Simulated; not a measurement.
Worked example: zone-centre phonon calculation of TiAu4 (P1, 5 atoms in the cell).

Method of the run: LDA (PW92), PAW files made with PBE (plane waves).

```
TiAu4
1.0
   -3.27483     3.27483     1.98183
    3.27483    -3.27483     1.98183
    3.27483     3.27483    -1.98183
Ti Au
1 4
Direct
  0.00165   0.00838   0.00351
  0.77043   0.58874   0.38596
  0.20975   0.39311   0.59471
  0.61094   0.21606   0.82646
  0.40723   0.79371   0.18935
```

Reference input (self-consistent single point, DFT, PBEsol, plane waves, PAW files made with PBE): basis.ecutwfc = 420 eV; kpoints.mp_grid.grid = 5 5 4; hamiltonian.xc = pbesol; hamiltonian.pseudopotentials = {kind: paw} (the program's default PAW files); scf.occupations.method = gaussian; scf.occupations.width = 0.272 eV. This run's input differs from it in these lines:

Input:
```diff
@@ -16,3 +16,3 @@
 hamiltonian:
-  xc: pbesol
+  xc: lda
   pseudopotentials: { paw: { folder: ./paw }, kind: paw }
@@ -20,6 +20,4 @@
   occupations: { method: gaussian, width: 0.272 eV }
-output:
-  forces: true
-  eigenvalues: true
-  stress: true
+phonons:
+  method: dfpt
```

The program printed (abridged):

```
SCF iter   1: F=—  HF=-53939.560732 eV  |F-HF|=—  |Δ(HF+E_count)|=         —  Δρ=4.76e-1  dr2=3.78e2  ethr=3.10e-3  ⟨swp⟩=4.2  Hψ=7573  notcnv=0
all-band conjugate gradients solve this SCF's bands
preconditioner: auto → Kerker (q_TF=auto, 2.744 Å⁻¹)
SCF iter   2: F=—  HF=-53919.839153 eV  |F-HF|=—  |Δ(HF+E_count)|=    1.97e1  Δρ=8.26e-2  dr2=1.35e1  ethr=3.10e-3  ⟨swp⟩=3.0  Hψ=5800  notcnv=0  defer=63
   [... lines left out ...]
SCF iter  10: F=—  HF=-53917.432436 eV  |F-HF|=—  |Δ(HF+E_count)|=   8.64e-8  Δρ=3.70e-6  dr2=1.49e-8  ethr=5.90e-10  ⟨swp⟩=2.0  Hψ=4023  notcnv=0  defer=44
SCF iter  11: F=—  HF=-53917.432436 eV  |F-HF|=—  |Δ(HF+E_count)|=   2.95e-9  Δρ=6.32e-7  dr2=5.43e-10  ethr=1.69e-11  ⟨swp⟩=2.6  Hψ=3961  notcnv=0  defer=44
SCF iter  12: F=—  HF=-53917.432436 eV  |F-HF|=—  |Δ(HF+E_count)|=  8.00e-11  Δρ=1.53e-7  dr2=3.42e-11  ethr=1.00e-12  ⟨swp⟩=1.4  Hψ=2853  notcnv=0  defer=44
SCF iter  13: F=-53917.432436 eV  HF=-53917.432436 eV  |F-HF|=0.00e0  |Δ(HF+E_count)|=  2.18e-11  Δρ=4.71e-8  dr2=2.64e-12  ethr=1.00e-12  ⟨swp⟩=10.7  Hψ=11915  notcnv=0
SCF 1 converged in 13 iterations: F = -53917.432436 eV  dr2 = 2.64e-12
DFPT response loops at Γ: preconditioner auto → Kerker (q_TF=auto, 2.744 Å⁻¹) (partly filled bands, converged f_vac=0.000) …
phonon interpolation: 4 periodic images of 2 blocks of the force constants (a block to an ordered pair of atoms and a translation) lie up to 4.89e-3 Å farther …
Free energy (F): -53917.432436 eV
Internal energy: -53917.342530 eV  (E = F + TS)
E sigma→0 (E₀):  -53917.387483 eV
Entropy (-TS):   -0.089907 eV (-17.981 meV/atom)
Fermi energy:    19.407323 eV
   [... lines left out ...]
  ASR residual: 6.241e-5 → 0.000e0 eV/Å²; symmetrization residual: 1.116e-5 eV/Å²
  ASR residual per site (eV/Å²): 2.47e-5 6.24e-5 5.29e-5 5.43e-5 5.61e-5
  Γ frequencies (cm⁻¹): 0.00 0.00 0.00 55.35 75.63 94.42 101.00 105.80 114.73 115.95 119.73 150.51 174.83 182.23 201.79
  non-analytic LO–TO correction: not included (Born effective charges unavailable; polar crystals: no LO–TO splitting at Γ)
```

The run converged in 13 iterations. 

Summary of the result:
- Free energy E − TS (on the zero of these files): -53917.4324 eV
- Fermi level (on the code's own zero): 19.41 eV
- Zone-centre frequencies (cm⁻¹; negative means imaginary): 0, 0, 0, 55, 76, 94, 101, 106, 115, 116, 120, 151, 175, 182, 202

The starting cell comes from a database of computed structures (which also holds hypothetical and non-ambient phases and stackings), without a prior relaxation at this level. Its atoms were displaced at random from the sites of space group no. 87, so forces act on them, and the frequencies describe the curvature of the energy at this distorted geometry, not the phonons of the equilibrium crystal. Spin polarisation is off.

Cost on one core of a shared machine: roughly 7 min.
